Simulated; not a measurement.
```xyz
12
Lattice="2.7591 0.0000 0.0000 -1.3796 2.3895 0.0000 0.0000 0.0000 29.2424" Properties=species:S:1:pos:R:3 pbc="T T T"
Mo     0.0000     0.0000     0.0000
Mo     0.0000     1.5930     2.4257
Mo     0.0000     0.0000     4.8691
Mo     0.0000     1.5930     7.3106
Mo     0.0000     0.0000     9.7521
Mo     0.0000     1.5930    12.1955
Mo     0.0000     0.0000    14.6212
Mo     0.0000     3.1860    17.0470
Mo     0.0000     0.0000    19.4903
Mo     0.0000     3.1860    21.9318
Mo     0.0000     0.0000    24.3733
Mo     0.0000     3.1860    26.8167
```

Calculation: PBE (plane waves to 420 eV, PAW). Spin–orbit coupling is left out; the runs are not spin-polarised. Its k-point mesh 27×27×4, Fermi–Dirac width 0.1 eV.

**Question.** This stack holds a planar fault. Which, and at what energy?

**Answer.** 2 × I1 fault in 2H of Mo (in a parent form that need not be the stable one), layers chhhhhchhhhh; about -60 mJ/m² each.
